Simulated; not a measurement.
Some atoms of an NVE trajectory of SiC (zinc blende; 3C polytype), cell Si32C32, started from the crystal [in the run: it stayed crystalline; mean temperature 322 K (target 300 K); density 3.15 g/cm³, volume +2 % from the start crystal's]; time step 1.0 fs, velocity Verlet. The numbers are results of PBE (plane waves, PAW), not measurements. On the run's last frame a denser k-mesh moved the forces by 0.031 eV/Å rms, the static pressure by -0.23 GPa and the free energy by -64 meV/atom, which is about how far such values are converged.

```
atom  mass (u)                x y z (Å)                       v (Å/fs)                 F (eV/Å)
----  --------  -----------------------  -----------------------------  -----------------------
C2      12.011  1.28829 3.21907 1.04969  -0.000998 -0.007291 -0.005433  -0.2567 -0.0108 -0.1673
C12     12.011  3.43455 3.12206 7.62592    0.001547 -0.012095 0.007954    -0.0602 1.3169 0.4627
Si31    28.085  2.35614 4.24331 6.54493     0.002302 0.002005 0.006675    0.1003 1.1102 -0.3785
Si38    28.085  4.52994 2.06832 2.15966    -0.001432 0.002451 0.004513    1.6098 0.7887 -0.3225
C51     12.011  7.92281 5.43795 1.07227     0.002298 0.005335 0.006386  -0.8743 -0.5172 -0.8460
Si62    28.085  4.64707 6.51557 6.51536     0.002715 0.001109 0.006475  -1.6337 -1.7664 -0.5356
```

Give their positions one step later.

x' = x + vΔt + FΔt²/(2m), with 1 eV/(Å·u) = 0.0096485 Å/fs².
```
atom             x' y' z' (Å)
----  -----------------------
C2    1.28719 3.21178 1.04419
C12   3.43607 3.11049 7.63406
Si31  2.35846 4.24551 6.55154
Si38  4.52879 2.07091 2.16411
C51   7.92476 5.44308 1.07832
Si62  4.64951 6.51637 6.52174
```
